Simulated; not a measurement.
A series of runs on AlCuBr4 (P-42c, 12 atoms in the cell)

```cif
data_Al2Br8Cu2
_chemical_formula_sum 'Cu2 Al2 Br8'
_space_group_name_H-M_alt 'P 1'
_space_group_IT_number 1
_cell_length_a 5.73210
_cell_length_b 5.73210
_cell_length_c 10.60460
_cell_angle_alpha 90.000
_cell_angle_beta 90.000
_cell_angle_gamma 90.000
loop_
_space_group_symop_operation_xyz
  'x, y, z'
loop_
_atom_site_label
_atom_site_type_symbol
_atom_site_fract_x
_atom_site_fract_y
_atom_site_fract_z
_atom_site_occupancy
Cu1 Cu 0.50000 0.50000 0.50000 1
Cu2 Cu 0.50000 0.50000 0.00000 1
Al1 Al 0.50000 0.00000 0.25000 1
Al2 Al 0.00000 0.50000 0.75000 1
Br1 Br 0.74091 0.22883 0.37257 1
Br2 Br 0.22883 0.25909 0.62743 1
Br3 Br 0.25909 0.77117 0.37257 1
Br4 Br 0.77117 0.74091 0.62743 1
Br5 Br 0.74091 0.77117 0.12743 1
Br6 Br 0.22883 0.74091 0.87257 1
Br7 Br 0.25909 0.22883 0.12743 1
Br8 Br 0.77117 0.25909 0.87257 1
```

Base run A: LDA (PW92), default PAW files made with PBE, self-consistent single point.

Its settings: kpoints.mp_grid.grid = 3 3 2; hamiltonian.xc = lda; hamiltonian.pseudopotentials = {kind: paw} (the program's default PAW files); scf.occupations.method = fermi_dirac; scf.occupations.width = 0.1 eV.

The starting cell comes from a database of published, mostly measured structures (it also holds non-ambient and calculated ones), without a prior relaxation at this level. The program's pressure includes its estimate of the finite-basis (Pulay) stress.

ΔF is the free energy per atom less that of run A. 

Runs B and C sample the zone with a single k-point, far too few for so small a cell. The table counts k-points after reduction by symmetry, so the one point of runs E and G stands for a whole shifted mesh.

| run | kpoints.mp_grid.grid, kpoints.mp_grid.shift | ΔF (meV/atom) | pressure (GPa) | largest force (eV/Å) | k-points |
|---|---|---|---|---|---|
| A | 3 3 2, default | 0.00 | -1.91 | 0.427 | 6 |
| B | 1 1 1, default | 60.7 | -1.54 | 0.443 | 1 |
| C | 1 1 1, 0.5 0.5 0.5 | 111.5 | -0.25 | 0.440 | 1 |
| D | 2 2 1, default | 7.1 | -1.81 | 0.425 | 3 |
| E | 2 2 1, 0.5 0.5 0.5 | 5.7 | -1.80 | 0.413 | 1 |
| F | 2 2 2, default | 1.57 | -1.89 | 0.431 | 6 |
| G | 2 2 2, 0.5 0.5 0.5 | 0.55 | -1.90 | 0.422 | 1 |
| H | 3 3 2, 0.5 0.5 0.5 | -0.10 | -1.91 | 0.427 | 3 |
| I | 3 3 2, 0 0 0.5 | -0.04 | -1.91 | 0.427 | 3 |

Run E against A: The free energy goes up by 5.7 meV/atom, the pressure goes from -1.91 to -1.80 GPa and the largest force goes from 0.427 to 0.413 eV/Å.

Run D against A: The free energy goes up by 7.1 meV/atom, the pressure goes from -1.91 to -1.81 GPa, the largest force moves little (0.427 to 0.425 eV/Å) and the gap on the mesh goes from 2.171 to 2.097 eV.

Run I against A: The free energy is nearly the same (within 1 meV/atom), the pressure stays at -1.91 GPa, the largest force stays at 0.427 eV/Å and the gap on the mesh goes from 2.171 to 2.457 eV.

Keys are those of the program.
